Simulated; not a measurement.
A structure of Rh 7H (hcchhch) (a stacking that need not occur in nature) off equilibrium:

```yaml
crystal:
  lattice:
    - [2.70960, 0.00000, 0.00000]
    - [-1.35480, 2.34658, 0.00000]
    - [0.00000, 0.00000, 15.48665]
  atoms:
    - { symbol: Rh, position: [0.00000, 0.00000, 0.00000] }
    - { symbol: Rh, position: [0.66667, 0.33333, 0.14286] }
    - { symbol: Rh, position: [0.33333, 0.66667, 0.28571] }
    - { symbol: Rh, position: [0.00000, 0.00000, 0.42857] }
    - { symbol: Rh, position: [0.33333, 0.66667, 0.57143] }
    - { symbol: Rh, position: [0.00000, 0.00000, 0.71429] }
    - { symbol: Rh, position: [0.66667, 0.33333, 0.85714] }
```

Calculation: PBE (plane waves to 420 eV, PAW). Scalar-relativistic, without spin–orbit coupling. Its k-point mesh 27×27×7, Fermi–Dirac width 0.1 eV.

Task: What forces act on the atoms (eV/Å, in the order given), and what is the pressure?

Result: 
| atom | Fx | Fy | Fz |
|---|---|---|---|
| Rh1 | 0.000 | 0.000 | 0.101 |
| Rh2 | 0.000 | 0.000 | 0.052 |
| Rh3 | 0.000 | 0.000 | -0.052 |
| Rh4 | 0.000 | 0.000 | -0.101 |
| Rh5 | 0.000 | 0.000 | 0.144 |
| Rh6 | 0.000 | 0.000 | 0.000 |
| Rh7 | 0.000 | 0.000 | -0.144 |

Pressure: 0.57 GPa.
